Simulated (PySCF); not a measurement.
PySCF 2.14.0, MP2 (frozen core)/cc-pvtz: ethylene glycol (OCCO), 10 atoms. The geometry is a generated start, not checked to be a minimum at this level.

```json
{
 "task": "mp2",
 "basis": "cc-pvtz",
 "two_electron_scheme": "exact four-centre integrals",
 "frozen_core": "true",
 "mf.init_guess": "minao (default)",
 "mf.DIIS": "CDIIS (default)",
 "mf.diis_space": "8 (default)",
 "mf.conv_tol": "1e-09 (default)",
 "basis functions (reference run)": "204"
}
```

On 4 threads, 1 BLAS thread. Build: conda-forge: OpenMP (GNU), OpenBLAS with its own threads, libcint, Libxc. Each setting ran once; only counts and results are compared.

Values of mol.max_memory tried: 8000 MB, 4000 MB, 2000 MB, 1000 MB, 500 MB, 300 MB, 200 MB.

Question: What happens as the memory setting falls?

Answer: It runs down to 200 MB, the lowest tried, with the same result. At 8000 MB: SCF integrals in memory, transformation in memory. From 2000 MB down: SCF integrals in memory, transformation through a file. From 1000 MB down: direct SCF, transformation through a file.

```json
[
 {"mol.max_memory": "8000 MB", "path": "SCF integrals in memory, transformation in memory", "peak memory": "2.2 GiB"},
 {"mol.max_memory": "4000 MB", "path": "SCF integrals in memory, transformation in memory", "peak memory": "2.2 GiB"},
 {"mol.max_memory": "2000 MB", "path": "SCF integrals in memory, transformation through a file", "peak memory": "3.3 GiB"},
 {"mol.max_memory": "1000 MB", "path": "direct SCF, transformation through a file", "peak memory": "1.7 GiB"},
 {"mol.max_memory": "500 MB", "path": "direct SCF, transformation through a file", "peak memory": "1.7 GiB"},
 {"mol.max_memory": "300 MB", "path": "direct SCF, transformation through a file", "peak memory": "1.7 GiB"},
 {"mol.max_memory": "200 MB", "path": "direct SCF, transformation through a file", "peak memory": "1.7 GiB"}
]
```

Peak memory is the kernel's count for the largest process, libraries included and scratch files not. The peak passes the setting at 2000 MB, 1000 MB, 500 MB, 300 MB, 200 MB: it is no hard cap. MP2's transformation through a file may take 2000 MB even at lower settings.
